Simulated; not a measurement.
A structure of HfO2 (polar orthorhombic (Pca2_1) start, 48-atom cell) (held in this type by symmetry, stable or not) off equilibrium:

```xyz
48
Lattice="5.2195 5.0048 5.0327 -5.2195 5.0048 -5.0327 -5.2195 5.0048 5.0327" Properties=species:S:1:pos:R:3 pbc="T T T"
Hf    -5.0472     6.3434     1.2151
Hf     0.1723     1.3387     1.2151
Hf     0.1723     6.3434     1.2151
Hf     0.1723     6.3434     6.2478
Hf    -0.1723     8.6708     3.7314
Hf    -5.3918    13.6756     3.7314
Hf    -5.3918     8.6708     3.7314
Hf    -5.3917     8.6708    -1.3012
Hf    -2.7820     6.3434     3.7314
Hf    -2.7820     6.3434    -1.3012
Hf     2.4374     6.3434     3.7314
Hf    -2.7820    11.3482     3.7314
Hf    -2.4374     8.6708     1.2151
Hf    -2.4374     8.6708     6.2478
Hf    -7.6569     8.6708     1.2151
Hf    -2.4374     3.6661     1.2151
O     -3.2994     5.3618     1.9087
O     -3.2994     5.3618    -3.1239
O      1.9201     5.3618     1.9088
O     -3.2994    10.3666     1.9087
O     -1.9201     9.6524     4.4251
O      3.2994     4.6477     4.4251
O     -1.9201     4.6477    -0.6076
O     -1.9201     4.6477     4.4251
O     -4.5298     5.3618     4.4251
O     -4.5298     5.3618    -0.6076
O      0.6896     5.3618     4.4251
O     -4.5298    10.3666     4.4251
O     -0.6896     9.6524     1.9088
O     -0.6896     9.6524     6.9414
O     -5.9091     9.6524     1.9088
O     -0.6896     4.6477     1.9088
O     -1.3886     7.3075     2.4775
O     -6.6081    12.3123     2.4775
O     -6.6081     7.3075     2.4775
O     -6.6081     7.3075    -2.5551
O     -3.8308     7.7067     4.9939
O     -3.8308     7.7067    -0.0388
O      1.3886     7.7067     4.9939
O     -3.8308    12.7115     4.9939
O     -1.2211     7.3075     4.9939
O     -1.2211     7.3075    -0.0388
O     -1.2211     2.3028    -0.0388
O     -6.4405     7.3075    -0.0388
O     -3.9984     7.7067     2.4775
O      1.2211     2.7020     2.4775
O      1.2211     7.7067     2.4775
O      1.2211     7.7067     7.5102
```

All values below come from PBE (plane waves to 420 eV, PAW). No spin–orbit coupling. Its k-point mesh 3×3×3, Fermi–Dirac width 0.01 eV.

### Question
What forces act on the atoms (eV/Å, in the order given), and what is the pressure?

### Answer
| atom | Fx | Fy | Fz |
|---|---|---|---|
| Hf1 | -0.053 | 0.027 | 0.089 |
| Hf2 | -0.053 | 0.027 | 0.089 |
| Hf3 | -0.053 | 0.027 | 0.089 |
| Hf4 | -0.053 | 0.027 | 0.089 |
| Hf5 | 0.053 | -0.027 | 0.089 |
| Hf6 | 0.053 | -0.027 | 0.089 |
| Hf7 | 0.053 | -0.027 | 0.089 |
| Hf8 | 0.053 | -0.027 | 0.089 |
| Hf9 | 0.053 | 0.027 | 0.089 |
| Hf10 | 0.053 | 0.027 | 0.089 |
| Hf11 | 0.053 | 0.027 | 0.089 |
| Hf12 | 0.053 | 0.027 | 0.089 |
| Hf13 | -0.053 | -0.027 | 0.089 |
| Hf14 | -0.053 | -0.027 | 0.089 |
| Hf15 | -0.053 | -0.027 | 0.089 |
| Hf16 | -0.053 | -0.027 | 0.089 |
| O17 | 0.030 | 0.034 | -0.011 |
| O18 | 0.030 | 0.034 | -0.011 |
| O19 | 0.030 | 0.034 | -0.011 |
| O20 | 0.030 | 0.034 | -0.011 |
| O21 | -0.030 | -0.034 | -0.011 |
| O22 | -0.030 | -0.034 | -0.011 |
| O23 | -0.030 | -0.034 | -0.011 |
| O24 | -0.030 | -0.034 | -0.011 |
| O25 | -0.030 | 0.034 | -0.011 |
| O26 | -0.030 | 0.034 | -0.011 |
| O27 | -0.030 | 0.034 | -0.011 |
| O28 | -0.030 | 0.034 | -0.011 |
| O29 | 0.030 | -0.034 | -0.011 |
| O30 | 0.030 | -0.034 | -0.011 |
| O31 | 0.030 | -0.034 | -0.011 |
| O32 | 0.030 | -0.034 | -0.011 |
| O33 | 0.034 | -0.079 | -0.078 |
| O34 | 0.034 | -0.079 | -0.078 |
| O35 | 0.034 | -0.079 | -0.078 |
| O36 | 0.034 | -0.079 | -0.078 |
| O37 | -0.034 | 0.079 | -0.078 |
| O38 | -0.034 | 0.079 | -0.078 |
| O39 | -0.034 | 0.079 | -0.078 |
| O40 | -0.034 | 0.079 | -0.078 |
| O41 | -0.034 | -0.079 | -0.078 |
| O42 | -0.034 | -0.079 | -0.078 |
| O43 | -0.034 | -0.079 | -0.078 |
| O44 | -0.034 | -0.079 | -0.078 |
| O45 | 0.034 | 0.079 | -0.078 |
| O46 | 0.034 | 0.079 | -0.078 |
| O47 | 0.034 | 0.079 | -0.078 |
| O48 | 0.034 | 0.079 | -0.078 |

Pressure: 9.76 GPa.
